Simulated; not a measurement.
Fe on the Si site in metastable 2H silicon carbide: one set of geometries, relaxed with PBE, evaluated (PAW, plane waves to 420 eV, 500 eV under r2SCAN) with PBE, r2SCAN.

Details: 96-site cell; 2×2×2 shifted k-points; start: the Si site; charged states image-corrected; no Hubbard U; r2SCAN run only on the spin state lowest in PBE at each charge (total moments of 1, 0 and 5 μB at +1, 0 and −1), with the high-spin neutral state (4 μB) not tried in r2SCAN, where it may lie lower; not converged in cell size; flagged in the runs: a host whose relaxation on this sampling wasn't shown to rest, host ions not shown at rest.

| quantity | PBE | r2SCAN |
|---|---|---|
| host gap (eV) | 2.31 | ? |
| ε(+1/0) above the VBM (eV) | 0.29 | ? |
| ε(0/−1) above the VBM (eV) | 1.43 | ? |
| largest moment on one atom at charge +1 (μB) | 0.85 | ? |
| neutral formation energy against bcc Fe, ferromagnetic, silicon (eV) | 3.41 | ? |
| largest moment on one atom at charge −1 (μB) | 3.15 | ? |

**Question.** Given the lower rungs, what does r2SCAN give?

**Answer.** 
- host gap (eV), r2SCAN: 2.68
- ε(+1/0) above the VBM (eV), r2SCAN: 0.37
- ε(0/−1) above the VBM (eV), r2SCAN: 0.77
- largest moment on one atom at charge +1 (μB), r2SCAN: 1.08
- neutral formation energy against bcc Fe, ferromagnetic, silicon (eV), r2SCAN: 3.83
- largest moment on one atom at charge −1 (μB), r2SCAN: 3.37

The program is a quantum-chemistry and plane-wave code.
